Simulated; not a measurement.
Base system: SnS2 in the CdI2 type structure (space group P-3m1, No. 164; a = 3.669 Å, c = 5.806 Å; layered, stacked along the Cartesian z axis).

The values are results of DFT with PBE-D3(BJ), PAW potentials and a 420 eV plane-wave cutoff, no SOC, not measurements.

Before the change:

| Property | Result |
|---|---|
| Lattice parameter a | 3.669 Å |

Now apply this change: full substitution Sn → C; the structure is relaxed again.

### Question
Predict the new lattice parameter a.

### Answer
The lattice parameter a shrinks by 0.786 Å, from 3.669 Å to 2.883 Å.

Whether these cells are dynamically stable was not tested. As relaxed here, CS2 is a hypothetical phase, not in the database extracts checked. The final runs are not spin-polarised. CS2 kept the space group P-3m1 and six sulfur neighbours around each carbon on relaxing, but a shrank far more than c.
